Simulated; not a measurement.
**Na2S: energy against strain**

Na2S (antifluorite, Fm-3m, 22.900 Å³/atom at rest) under an equal strain ε in the (001) plane with the normal axis free, as in a coherent film. PBEsol in a plane-wave DFT program (PAW, default set), 420 eV, 9×9×9 Γ-centred mesh, Fermi-Dirac smearing 0.05 eV; ions are relaxed within the symmetry of each cell.

Here s stands for strain and y for E less E0.

| strain (%) | E less E0 (meV/atom) |
|---|---|
| -1.50 | 2.05 |
| -1.00 | 0.91 |
| -0.50 | 0.23 |
| 0.00 | 0.00 |
| 0.50 | 0.22 |
| 1.00 | 0.87 |
| 1.50 | 1.94 |
| 3.00 | ? |

The 7 complete rows are fitted with a parabola, y against s. Least squares gives y = 0.003 - 0.0300·s + 0.8857·s². Residuals (row less fit): 0.009, -0.009, -0.009, -0.003, 0.011, 0.011, -0.011; standard error 0.012 (degrees of freedom: 4). Twice the quadratic coefficient over the volume, 2 × 0.8857 meV × 10⁴ × 0.1602 / 22.900 Å³, is twice the biaxial elastic modulus of this plane = 124 ± 0.8 GPa.

Problem. What does the fit predict for y at s = 3.00, and how far is the calculated value from it?

Solution. y = 0.003 - 0.0300 × 3.0 + 0.8857 × 3.0² = 7.884 meV/atom. The calculation gives 7.66 meV/atom, 0.224 meV/atom below the prediction (2.9 % of the range of y in the table). The row lies outside the fitted rows, so this is an extrapolation. From the scatter of the fitted rows alone, a prediction at this place has a standard error of 0.047 meV/atom, so the miss is 4.8 times that.

One order more, fitted to all 13 runs of the series, follows each within 0.01, so the miss is the next term of a smooth law. Rows are the converged runs of the series near zero and its far end; series whose fitted rows scatter by over a few per cent of the range, as at a crossing or softening among them, aren't shown in this form. Most that stay on the fit to the last digits aren't either.
